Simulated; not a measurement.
GaAs (F-43m), the program with PBEsol with spin-orbit coupling, rigid bands: Condition of this run: hydrostatic pressure 10 GPa (the target of the relaxation). band gap 1.00 eV, N_c = 4.35e19 cm⁻³ and N_v = 1.03e19 cm⁻³ at 300 K, conductivity masses of 0.331 mₑ (electrons) and 0.349 mₑ (holes). Take k_BT = 0.02585 eV.

Find the intrinsic carrier density and the intrinsic Fermi level.

n_i = √(N_c N_v) exp(−E_g/2k_BT) = 2.12e19 × exp(−19.34) = 8.4e10 cm⁻³. The level lies (k_BT/2) ln(N_v/N_c) = -19 meV from mid-gap (positive towards the conduction band). Each 0.1 eV added to the gap lowers n_i by a factor of 6.9.

What built-in voltage has an abrupt junction with N_A = 1e16 and N_D = 1e17 cm⁻³, all dopants ionised?

V_bi = E_g/e − (k_BT/e) ln(N_c N_v/(N_A N_D)) = 1.00 − 0.02585 × 13.01 = 0.66 V. It follows the computed gap one for one.

What thermal injection velocity √(2k_BT/πm) limits a ballistic channel?

9.35e6 cm/s for electrons and 9.11e6 cm/s for holes, a ratio of √(m_h/m_e) = 1.03, for dilute carriers.

Rigid, parabolic bands with the computed gap; masses take one relaxation time for all states.
